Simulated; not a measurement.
Starting geometry of a relaxation of a model of amorphous Ti20O38, as a relaxation without the moments of this run left it. It is a model cell: composition and starting density were chosen by hand, and all elements were melted together. Formal charges leave 4 electrons over.

```yaml
crystal:
  lattice:
    - [8.77379, -0.06768, -0.25193]
    - [-0.06768, 9.08488, -0.18964]
    - [-0.25193, -0.18964, 8.96299]
  atoms:
    - { symbol: Ti, position: [0.36396, 0.80803, 0.19929] }
    - { symbol: Ti, position: [0.27492, 0.21890, 0.61702] }
    - { symbol: Ti, position: [0.66826, 0.42413, 0.92876] }
    - { symbol: Ti, position: [0.36127, 0.91065, 0.79520] }
    - { symbol: Ti, position: [0.13025, 0.12620, 0.23776] }
    - { symbol: Ti, position: [0.95701, 0.45768, 0.16513] }
    - { symbol: Ti, position: [0.98087, 0.86029, 0.05398] }
    - { symbol: Ti, position: [0.47413, 0.12576, 0.01449] }
    - { symbol: Ti, position: [0.05006, 0.73942, 0.35224] }
    - { symbol: Ti, position: [0.60603, 0.24980, 0.39520] }
    - { symbol: Ti, position: [0.98822, 0.87640, 0.66704] }
    - { symbol: Ti, position: [0.34877, 0.40728, 0.12470] }
    - { symbol: Ti, position: [0.81660, 0.14201, 0.09021] }
    - { symbol: Ti, position: [0.94140, 0.25582, 0.78261] }
    - { symbol: Ti, position: [0.74098, 0.90894, 0.35253] }
    - { symbol: Ti, position: [0.63637, 0.11048, 0.69321] }
    - { symbol: Ti, position: [0.88442, 0.54952, 0.53761] }
    - { symbol: Ti, position: [0.60758, 0.55980, 0.30066] }
    - { symbol: Ti, position: [0.28966, 0.60958, 0.55537] }
    - { symbol: Ti, position: [0.59458, 0.70091, 0.68809] }
    - { symbol: O, position: [0.00660, 0.06927, 0.03016] }
    - { symbol: O, position: [0.72220, 0.41973, 0.44463] }
    - { symbol: O, position: [0.66667, 0.09039, 0.93238] }
    - { symbol: O, position: [0.64332, 0.60220, 0.86259] }
    - { symbol: O, position: [0.87455, 0.33337, 0.97382] }
    - { symbol: O, position: [0.41116, 0.12033, 0.79150] }
    - { symbol: O, position: [0.94354, 0.42429, 0.67247] }
    - { symbol: O, position: [0.98233, 0.67533, 0.14718] }
    - { symbol: O, position: [0.52165, 0.88376, 0.30458] }
    - { symbol: O, position: [0.18325, 0.95164, 0.68430] }
    - { symbol: O, position: [0.27292, 0.41747, 0.58599] }
    - { symbol: O, position: [0.76266, 0.70085, 0.35944] }
    - { symbol: O, position: [0.18695, 0.14759, 0.43706] }
    - { symbol: O, position: [0.14891, 0.90613, 0.21069] }
    - { symbol: O, position: [0.80702, 0.93452, 0.16184] }
    - { symbol: O, position: [0.79755, 0.71905, 0.64368] }
    - { symbol: O, position: [0.62031, 0.16899, 0.19559] }
    - { symbol: O, position: [0.95527, 0.24935, 0.24357] }
    - { symbol: O, position: [0.55975, 0.90362, 0.69975] }
    - { symbol: O, position: [0.37971, 0.91476, 0.00714] }
    - { symbol: O, position: [0.47939, 0.19705, 0.54585] }
    - { symbol: O, position: [0.47551, 0.34700, 0.97150] }
    - { symbol: O, position: [0.50978, 0.61837, 0.51089] }
    - { symbol: O, position: [0.15054, 0.44668, 0.09240] }
    - { symbol: O, position: [0.72513, 0.47918, 0.14823] }
    - { symbol: O, position: [0.26360, 0.71311, 0.36721] }
    - { symbol: O, position: [0.45870, 0.39149, 0.30863] }
    - { symbol: O, position: [0.13973, 0.23396, 0.77332] }
    - { symbol: O, position: [0.86963, 0.06362, 0.71727] }
    - { symbol: O, position: [0.00614, 0.51934, 0.36685] }
    - { symbol: O, position: [0.07496, 0.68890, 0.57506] }
    - { symbol: O, position: [0.29724, 0.19578, 0.14341] }
    - { symbol: O, position: [0.68926, 0.30308, 0.75044] }
    - { symbol: O, position: [0.00041, 0.80836, 0.86536] }
    - { symbol: O, position: [0.44331, 0.62146, 0.15388] }
    - { symbol: O, position: [0.70895, 0.08092, 0.47614] }
    - { symbol: O, position: [0.35988, 0.70390, 0.73606] }
    - { symbol: O, position: [0.94946, 0.90705, 0.44669] }
```

Method: PBE, scalar-relativistic without spin-orbit coupling (plane waves to 420 eV, PAW). Sampling: the zone centre alone; Fermi-Dirac width 0.01 eV; collinear spin, started from moments on atoms (at the end a net moment of 2.0 μB). One k-point is coarse where levels lie close to the Fermi energy, as here: forces can move by some tenths of an eV/Å on a denser mesh. The cell may change its shape at fixed volume.

Neighbours within Ti-Ti 3.12 Å, Ti-O 2.42 Å, O-O 1.58 Å count as bonded. Two cations that share two anions don't count as bonded, nor two that share one unless they lie closer than Ti-Ti 3.04 Å.

**Question.** What does the relaxation do?

**Answer.** The energy falls by 0 meV/atom in 12 steps, and the largest force component goes from 0.14 to 0.013 eV/Å. Self-consistency was reached. Stress components of up to 1.9 GPa stay. Mean coordination at one set of cut-offs (metal atoms count anions alone where O, N, F or Cl are present): Ti 5.45 to 5.45, O 2.87 to 2.87.

**Question.** How do the atoms move (Å, apart from the cell's own change and a common shift)?

**Answer.** 
```
atom     dx     dy     dz
----  -----  -----  -----
O32   -0.03  -0.01   0.03
O22    0.01   0.00  -0.03
Ti9    0.04  -0.01   0.00
O56   -0.03  -0.02   0.00
O46    0.03  -0.01   0.01
Ti16  -0.03   0.01  -0.01
O36    0.01   0.03   0.00
Ti11  -0.02   0.02   0.01
O43    0.01  -0.02   0.02
Ti17   0.01   0.02   0.00
O27   -0.02   0.01  -0.01
O31   -0.02   0.00  -0.01
O55    0.00  -0.02  -0.01
O41   -0.01   0.02   0.01
O33    0.00  -0.02   0.00
O34    0.02  -0.01   0.00
O49    0.01  -0.01  -0.01
Ti13   0.00   0.00  -0.02
O39   -0.01   0.00   0.02
O42   -0.01   0.01  -0.01
O38    0.02   0.01  -0.01
Ti14  -0.01   0.00  -0.01
O28   -0.01   0.01   0.01
O37    0.01   0.01   0.00
O44   -0.01   0.01  -0.01
O21    0.01  -0.01   0.01
O30   -0.01   0.00   0.01
O58    0.00  -0.02  -0.01
Ti1    0.01  -0.01  -0.01
O47   -0.02   0.00   0.01
O57    0.01   0.00   0.01
O45    0.00   0.01  -0.01
O29    0.00  -0.01  -0.01
O24    0.01   0.00  -0.01
O48   -0.01   0.01  -0.01
Ti6    0.00  -0.02   0.00
Ti19   0.00   0.00   0.02
O53    0.00   0.00   0.01
Ti10   0.00   0.01   0.00
Ti20   0.01   0.01   0.00
Ti2   -0.01   0.00  -0.01
Ti18   0.00   0.01   0.01
Ti4   -0.01   0.00   0.01
Ti15   0.01   0.00   0.01
O25    0.01  -0.01   0.00
Ti7    0.00  -0.01   0.01
O50    0.00   0.01   0.00
Ti3    0.00   0.00   0.01
Ti5    0.00  -0.01  -0.01
O23    0.01   0.00  -0.01
O26   -0.01   0.00   0.00
O40    0.01   0.00   0.00
Ti8    0.00   0.01   0.00
O51    0.00   0.00   0.01
Ti12   0.00  -0.01   0.00
O54    0.00   0.00   0.00
O35    0.00   0.00   0.00
O52    0.00   0.00   0.00
```
